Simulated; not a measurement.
Start from Al in the fcc (Cu type) structure (space group Fm-3m, No. 225; a = 4.041 Å; relaxed with 0.1 eV smearing). Axes: x, y, z lie along the cube axes.

Method: PBE, scalar-relativistic without spin-orbit coupling, earlier PAW set.

It is then changed as follows: tensor shear ε_xy = +0.61 % (engineering shear γ = 0.0122); the atoms relax in the strained cell.

Problem. Predict the new energy relative to the base and stress.

Solution. The energy hardly moves; the stress (xx, yy, zz, yz, xz, xy; compression positive) amounts to (0.0, 0.0, 0.0, 0.0, 0.0, -0.3) GPa.

Whether these cells are dynamically stable was not tested.
